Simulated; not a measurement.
```
CELL_PARAMETERS angstrom
      4.23682     0.00000     0.00000
     -2.11841     3.66919     0.00000
      0.00000     0.00000    30.27300
ATOMIC_POSITIONS crystal
  Be 0.00000 0.00000 0.99082
  Te 0.00000 0.00000 0.07108
  Be 0.33333 0.66667 0.09568
  Te 0.33333 0.66667 0.17663
  Be 0.66667 0.33333 0.20154
  Te 0.66667 0.33333 0.28252
  Be 0.00000 0.00000 0.30720
  Te 0.00000 0.00000 0.38752
  Hg 0.33333 0.66667 0.43201
  S  0.33333 0.66667 0.51525
  Hg 0.66667 0.33333 0.54507
  S  0.66667 0.33333 0.62990
  Hg 0.00000 0.00000 0.65942
  S  0.00000 0.00000 0.74441
  Hg 0.33333 0.66667 0.77371
  S  0.33333 0.66667 0.85882
  Hg 0.66667 0.33333 0.88847
  S  0.66667 0.33333 0.97420
```

Computed with PBE (plane waves to 420 eV, PAW). Scalar-relativistic, without spin–orbit coupling; with elements this heavy it can move edges by tenths of an eV. Its k-point mesh 9×9×1, Fermi–Dirac width 0.01 eV.

**Question.** This cell holds two materials in layers. Name them, and give its gap.

**Answer.** A (111) superlattice of 4 double layers of BeTe and 5 of HgS (both in the zinc blende type), in-plane lattice that of HgS; the cell holds Be4Te4Hg5S5 (HgS held in this type, which need not be the stable form).
```
Quantity                                                                                 Value
-----------------------------------------------------------------------  ---------------------
strain of bulk BeTe held on this lattice, in plane and along the normal  +5.79 %, then -2.05 %
PBE gap of the superlattice over the mesh and listed points off it               under 0.05 eV
slope of the mean potential energy in BeTe                                      -0.1 MV/cm × e
slope of the mean potential energy in HgS                                       +1.9 MV/cm × e
```
